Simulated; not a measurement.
**Worked sum: reaction energy**

This concerns the reaction energy. Reaction: Nb (bcc) + 1/2 N2 (gas) → NbN (rock salt). The sign is products less reactants.

NbN (rock salt, Fm-3m), 64 atoms in the cell, the relaxed perfect crystal repeated, atoms not moved again; metallic (partly filled levels) with PBE; spin state with PBE: run without spin. Conventional cell: a = b = c = 4.422 Å, α = β = γ = 90.00°.

The program with PAW potentials; structures come from PBE relaxations, nuclei static, no net charge. The program runs with its default PAW set. A dispersion term (D3(BJ), or D4 for r2SCAN) was computed beside these levels and is taken off wherever the name lacks it. The d electrons get no Hubbard U.

Total energies of the cells in eV, at zero smearing width. They compare only within one column; the weights balance every element.

```tsv
cell	atoms	weight	PBE
NbN (rock salt)	64	+1	-158021.76513
Nb (bcc)	1	−32	-4552.28421
N2 (gas)	2	−16	-768.02626
```

PBE: (-158021.76513) − 32 × (-4552.28421) − 16 × (-768.02626) = -60.250 eV; dividing by 32 gives -1.88 eV.

What follows from the PBE value: Per mole of the reaction as written, -1.883 eV × 96.485 = -181.7 kJ.
